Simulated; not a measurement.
# Nb on a Si site (surface) in a cell of 60 Å² of the (100) surface of silicon (2x1 dimers with OH on every atom; a constructed slab, bottom: dihydride, held)

Computed with PBE (plane waves to 420 eV, PAW).

Set-up: 48 atoms, 12.6 Å thick at the start with caps and adatoms (thin: gaps and levels are the slab's own); mesh 3x3x1; 0.01 eV smearing; dipole correction on; 8 atoms held, the rest relaxed; held to the start's symmetry, so lower structures may exist; spin-polarised, ending with about 1.0 μB a cell; orders that need a larger cell were not tried, no spin-orbit, no U.

The formation energy against bcc Nb, silicon is 2.00 eV. The change of the step from the bottom to the top vacuum level, against the clean slab is -0.31 eV and the energy released by relaxation comes out as 1.73 eV. The magnetic moment of the cell comes out as 1.00 μB and the largest move of a host atom is 1.08 Å. The caution is the clean host was not checked against rearrangement in a larger or rattled cell and the caution is the host itself rearranges in this cell, so the energy holds part of a reconstruction. The cost is about 40 core-minutes (a rough figure).
